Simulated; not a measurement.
Input and output of a self-consistent single point for a (001) slab of Fe2Si (cut from a parent of space group no. 139; 6 atoms in the cell) (unnamed code).

Level of theory: PBEsol, default PAW files made with PBE (plane waves; the unnamed code).

The change in words: vacuum of 6 angstrom (first run: 14 Å). Reference geometry:
```
CELL_PARAMETERS angstrom
      2.68689     0.00000     0.00000
      0.00000     2.68689     0.00000
      0.00000     0.00000    21.28690
ATOMIC_POSITIONS crystal
  Fe 0.00000 0.00000 0.32884
  Fe 0.50000 0.50000 0.67116
  Si 0.00000 0.00000 0.60427
  Fe 0.50000 0.50000 0.53738
  Fe 0.00000 0.00000 0.46262
  Si 0.50000 0.50000 0.39573
```
Moments meant for the start (each program seeds them in its own way; μB, in the order of the atoms Fe Fe Si Fe Fe Si): 4.0 4.0 0.0 4.0 4.0 0.0.

Reference input (self-consistent single point, DFT, PBEsol, plane waves, default PAW files made with PBE): basis.ecutwfc = 420 eV; kpoints.mp_grid.grid = 9 9 1; hamiltonian.xc = pbesol; hamiltonian.pseudopotentials = {kind: paw} (the program's default PAW files); magnetization.spin_polarized = true; scf.occupations.method = gaussian; scf.occupations.width = 0.1 eV. This run's input differs from it in these lines:

Unnamed-code input:
```diff
@@ -5,10 +5,10 @@
     - [0.000000, 2.686886, 0.000000]
-    - [0.000000, 0.000000, 21.286899]
+    - [0.000000, 0.000000, 13.286889]
   atoms:
-    - { symbol: Fe, position: [0.000000, 0.000000, 0.328841], spin: 4.0 }
-    - { symbol: Fe, position: [0.500000, 0.500000, 0.671159], spin: 4.0 }
-    - { symbol: Si, position: [0.000000, 0.000000, 0.604269] }
-    - { symbol: Fe, position: [0.500000, 0.500000, 0.537383], spin: 4.0 }
-    - { symbol: Fe, position: [0.000000, 0.000000, 0.462617], spin: 4.0 }
-    - { symbol: Si, position: [0.500000, 0.500000, 0.395727] }
+    - { symbol: Fe, position: [0.000000, 0.000000, 0.225786], spin: 4.0 }
+    - { symbol: Fe, position: [0.500000, 0.500000, 0.774214], spin: 4.0 }
+    - { symbol: Si, position: [0.000000, 0.000000, 0.667049] }
+    - { symbol: Fe, position: [0.500000, 0.500000, 0.559891], spin: 4.0 }
+    - { symbol: Fe, position: [0.000000, 0.000000, 0.440109], spin: 4.0 }
+    - { symbol: Si, position: [0.500000, 0.500000, 0.332944] }
 basis:
```

Output (repeated stretches shortened):

```
SCF iter   1: F=—  HF=-19039.724041 eV  |F-HF|=—  |Δ(HF+E_count)|=         —  Δρ=1.82e-1 (↑1.82e-1 ↓1.12e-1)  dr2=1.96e1  dr2_m=1.82e1  M=7.849 μB ∫|m|=8.576 μB  β_m=0.30  ethr=3.10e-3  ⟨swp⟩=10.5  Hψ=7997  notcnv=0  defer=10
Mixer restart at iter 1: flushing history
all-band conjugate gradients solve this SCF's bands
preconditioner: auto → LDOS
spin=Collinear: LDOS preconditioning applied to the charge; magnetization (m = ρ↑ − ρ↓) channel mixes plain (no charge-response kernel on spin).
   [... lines left out ...]
SCF iter  12: F=—  HF=-19037.689058 eV  |F-HF|=—  |Δ(HF+E_count)|=   4.11e-8  Δρ=3.11e-6 (↑2.15e-6 ↓3.11e-6)  dr2=2.28e-8  dr2_m=5.20e-9  M=6.183 μB ∫|m|=6.777 μB  β_m=0.87  ethr=3.03e-10  ⟨swp⟩=3.2  Hψ=2889  notcnv=0  defer=178
SCF iter  13: F=-19037.689058 eV  HF=-19037.689058 eV  |F-HF|=4.42e-9  |Δ(HF+E_count)|=   5.53e-9  Δρ=1.72e-6 (↑1.72e-6 ↓9.52e-7)  dr2=5.47e-9  dr2_m=3.99e-10  M=6.183 μB ∫|m|=6.777 μB  ethr=3.16e-11  ⟨swp⟩=11.9  Hψ=8247  notcnv=0
SCF 1 converged in 13 iterations: F = -19037.689058 eV  dr2 = 5.47e-9
this state was not tested for a lower state beside it, because too few of the mixer's solves of this state at the end of the SCF gave a reading for the test …
Magnetization: 6.1833 μB (39.0917 up, 32.9083 down)
Absolute magnetization: 6.7771 μB (∫|ρ↑−ρ↓|, with the PAW one-centre terms)
Spin contamination: 0.1221 ħ² per cell (⟨S²⟩ above its minimum at these occupations)
Per-site moments (μB) at R_I (Å): [(2.107393918593191, 0.9793732505760328), (2.1073939185931914, 0.9793732505760321), (-0.06999071289983956, 0.9793732505760321), (0.9705054574487783, 0.979373250576033), (0.9705054574487784, 0.9793732505760322), [...]
Free energy (F): -19037.689058 eV
   [... lines left out ...]
Fermi energy:    10.837965 eV
   [... lines left out ...]
  atom   6  Si     0.00000000     0.00000000     0.41422850
--- Stress (GPa, compression-positive) ---
       -7.988208       0.000000       0.000000
        0.000000      -7.988208       0.000000
        0.000000       0.000000      -1.566710
  P = ⅓ Tr σ = -5.8477 GPa (-58.477 kbar)
  The stress holds the Pulay correction. Without it, at fixed plane waves, as pw.x and ABINIT print it: P = -5.9024 GPa
```

The run converged in 13 iterations. 

The starting cell comes from a database of computed structures (which also holds hypothetical and non-ambient phases and stackings), without a prior relaxation at this level. The slab is cut from that crystal, and its faces are unrelaxed. Its lattice was rescaled by up to half a per cent. The magnetic order is the one reached from the typed start; others were not searched systematically.

These are the values that this program gave, and no reference: magnetic slabs can end in a higher state.
